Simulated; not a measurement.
O on the 1x1 (100) surface of rock-salt TiC (cut with top plane C + Ti), one in a 2x1 cell, energies for each (18.8 Å²). Energies are against ½ O2(g), without zero-point or thermal terms; each row is named by its start.

Host crystal: rock-salt TiC, a metal or without a clear band gap (PBE).

Method: PBE (plane waves to 420 eV, PAW).

Set-up: 17 atoms, 6.6 Å thick at the start under the adsorbate (thin: gaps and levels are the slab's own); mesh 5x10x1; 0.1 eV smearing; dipole correction on; 8 atoms held, the rest relaxed; each run with such symmetry as its start has; spin where the adsorbate may keep a moment, no spin-orbit, no U, no dispersion correction.

A negative adsorption energy means that the adsorbate is more stable on the surface than in its reference. Starts that drift may end in the same place. Heights count from the host atoms within 0.3 Å of the top one.

| starting site | E_ads (eV) | height (Å) | nearest host atom (Å) | bonded to | Δ work function (eV) | lateral drift (Å) | moment (μB) |
|---|---|---|---|---|---|---|---|
| top C (the adsorbate paired with a surface C atom) | -1.97 | 1.29 | C 1.32 | C + 4 Ti | 0.39 | 0.0 | 0.0 |
| top Ti | 0.24 | 1.84 | Ti 1.67 | Ti | 3.50 | 0.0 | 0.0 |
| hollow C-C-Ti-Ti | -0.76 | 1.21 | Ti 1.95 | 2 Ti | 0.79 | 0.0 | – |
| bridge C-Ti (span 2.2 Å) (the adsorbate paired with a surface C atom) | -2.32 | 1.22 | C 1.35 | C + 2 Ti | 0.49 | 0.8 | – |
